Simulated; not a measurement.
BaF₂ (P6₃/mmc, No. 194, 6 atoms in the cell; start mp-8644; a measured phase of this formula has another space group): lattice parameter a by level of theory

No measured value is used here.

| level (code) | value (Å) |
|---|---|
| LDA | [?] |
| PBE | [?] |
| PBEsol | 4.357 |
| PBE-D3(BJ) | 4.401 |
| r²SCAN | 4.402 |
| r²SCAN+rVV10 | 4.389 |

What belongs in the gaps?


- LDA, value (Å): 4.311
- PBE, value (Å): 4.415

PBE, PBE-D3(BJ): the relaxation could not lower the start's symmetry, so the cell can be a saddle point above a distorted one. Cutoffs differ between the levels. The program's density-functional and Hartree–Fock values are scalar-relativistic unless marked +SOC, with PAW data made under PBE.

A start named mp-… is a Materials Project structure, which need not be a measured phase.
